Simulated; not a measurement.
Si on the (111) surface of germanium (2x2 Ge adatom at T4; a constructed slab, bottom: 4 H on 4 bottom sites), one in a cell of 57 Å², energies for each. Energies are against bulk silicon, per atom (not a free Si atom), without zero-point or thermal terms; each row is named by its start (#2, #3: further inequivalent places of a kind).

Level of theory: PBE (plane waves to 420 eV, PAW).

Slab: 38 atoms, 13.7 Å thick at the start with caps and adatoms under the adsorbate (thin: gaps and levels are the slab's own); k 3x3x1, smearing 0.01 eV, dipole-corrected; 20 atoms held, the rest relaxed; each run with such symmetry as its start has; spin-polarised, no spin-orbit, no U, no dispersion correction.

A negative adsorption energy means that the adsorbate is more stable on the surface than in its reference. Starts that drift may end in the same place. Heights count from the host atoms within 0.3 Å of the top one. Moments of ungapped slabs depend on the mesh.

```
starting site                                                               E_ads (eV)  height (Å)  nearest host atom (Å)  bonded to  Δ work function (eV)  lateral drift (Å)  moment (μB)
--------------------------------------------------------------------------  ----------  ----------  ---------------------  ---------  --------------------  -----------------  -----------
top Ge                                                                            2.91        2.30                Ge 2.30         Ge                  0.00                0.0          0.4
top Ge #2                                                                         2.53        1.23                Ge 2.37         Ge                  0.10                0.0          1.6
over Ge at depth 1.5 Å (the adsorbate broke or entered a bond of the host)        1.29        0.86                Ge 2.42       2 Ge                  0.17                0.5          0.0
bridge Ge-Ge (span 4.7 Å)                                                         1.41        0.44                Ge 2.35         Ge                 -0.05                0.6          0.0
```
